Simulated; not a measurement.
Consider NbN in the rock salt structure (space group Fm-3m, No. 225; a = 4.4221 Å; relaxed with 0.1 eV smearing). Axes: x, y, z lie along the cube axes.

Calculations: PBE (PAW; 420 eV plane waves; no SOC).

Before the change:

| Quantity | Value |
|---|---|
| Shortest interatomic distance | 4.178 bohr |
| Pressure | 0.0 GPa |

The change: biaxial strain +0.55 %, plane normal [001], relaxed out of plane (Cartesian); in-plane vectors clamped, the third vector and the atoms free.

Q: Estimate the effect on the shortest interatomic distance, energy relative to the base, out-of-plane strain and pressure.

A: The shortest interatomic distance shrinks by 0.0097 bohr, from 4.178 bohr to 4.169 bohr; the energy rises by 1.4 meV/atom; the out-of-plane strain is -0.23 %; the pressure (mean of the normal stresses, compression positive) goes from zero to -2.5 GPa.

Stability against distortions was not tested. The final runs are not spin-polarised.
